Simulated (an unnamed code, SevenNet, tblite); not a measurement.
# Formation enthalpy of antifluorite Be2C: levels of theory against measurement

Reference value: -0.314 eV/atom (measured, 298 K, copied from a table, unchecked, no zero-point or thermal correction, our sources range from -0.404 to -0.314; as tabulated in Wang et al. (2021), doi:10.1038/s41598-021-94550-5).

```csv
level (code),value (eV/atom),difference (eV/atom)
GFN2-xTB (tblite),-1.211 ± 0.007,-0.897
SevenNet-l3i5,-0.265,+0.049
LDA (unnamed code),-0.301,+0.013
PBE (unnamed code),-0.233,+0.081
PBE0 (unnamed code),-0.294,+0.020
```

Once the reference is moved by up to 0.090 eV/atom (a margin picked here for doubts on the reference and the settings, and for temperature and zero-point motion) and values within 0.010 eV/atom count as equal, the nearest can be LDA (+0.013 eV/atom), PBE0 (+0.020 eV/atom), SevenNet-l3i5 (+0.049 eV/atom) or PBE (+0.081 eV/atom). Of all the levels shown, GFN2-xTB (-0.897 eV/atom) misses by most.

The reference isn't brought to a static lattice, while the calculations are for one, so the differences are not the levels' errors alone.  The ± on the GFN2-xTB value is a rough bar: the change against a smaller supercell for the elements. GFN2-xTB: the method was fitted mainly to molecules, and its relaxed cell of Be metal, one of the two references, lies far from the real one, so its value is not a test of Be2C alone. GFN2-xTB: the run uses a supercell at the zone centre in place of a k mesh. Each level is taken at its own relaxed cell. The unnamed code's density-functional and Hartree–Fock values are scalar-relativistic unless marked +SOC, with PAW data made under PBE.

Machine-learned potentials (SevenNet-l3i5) are trained on DFT data: a solid inside that data is no test of them.

Differences are worked out from the printed values.

The unnamed code is a first-principles code.
